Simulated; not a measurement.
The parent structure is HfN in the rock salt structure (space group Fm-3m, No. 225; a = 4.548 Å; relaxed with 0.1 eV smearing). Axes: x, y, z lie along the cube axes.

Level of theory: PBE (PAW; 420 eV plane waves; scalar-relativistic without spin-orbit coupling), earlier PAW set.

Base values:

The pressure is 0.0 GPa. The shortest interatomic distance comes out as 227.4 pm.

Now apply this change: strain tensor (xx, yy, zz, yz, xz, xy) = (+1.17, +1.02, −1.43, +0.21, +1.18, +0.64) %, atoms relaxed at fixed cell.

### Question
How does this affect the energy relative to the base?

### Answer
The energy goes up by 11 meV/atom.

### Question
Predict the new pressure.

### Answer
The pressure (mean of the normal stresses, compression positive) goes from zero to -1.5 GPa.

### Question
Estimate the effect on the shortest interatomic distance.

### Answer
The shortest interatomic distance decreases by 3.2 pm to 224.2 pm.

Whether these cells are dynamically stable was not tested. The final runs are not spin-polarised. An odd electron count without spin: HfN.
